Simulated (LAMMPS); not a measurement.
Symmetric tilt boundaries about [001] in HgTe (zinc blende) at 0 K, each the lowest of many starting structures.

Computed with classical force field (static), pair style sw, file CdTeZnSeHgS0.sw, run in LAMMPS.

```tsv
rotation (°)	energy	Σ	excess volume	plane
16.3	0.330 J/m²	25	0.11 Å	(710)
18.9	0.339 J/m²	37	0.14 Å	(610)
22.6	0.346 J/m²	13	0.20 Å	(510)
28.1	0.348 J/m²	17	0.25 Å	(410)
36.9	0.322 J/m²	5	0.29 Å	(310)
43.6	0.360 J/m²	29	0.31 Å	(520)
53.1	0.314 J/m²	5	0.37 Å	(210)
61.9	0.390 J/m²	17	0.45 Å	(530)
67.4	0.393 J/m²	13	0.59 Å	(320)
73.7	0.402 J/m²	25	0.29 Å	(430)
```

Caution (rows 16.3; 18.9; 22.6; 43.6; 61.9): the lowest energy was reached by under three starts, so a lower structure may have been missed.

Caution: in zinc blende a boundary also has a polarity, which the axes of the two grains fix.

Caution: the cells of (610), (320) and (430) hold more Te than Hg, and that of (210) more Hg than Te. Energies of such off-stoichiometric cells depend on the chemical potentials taken for Hg and Te, so they don't rank strictly against those of the other planes.
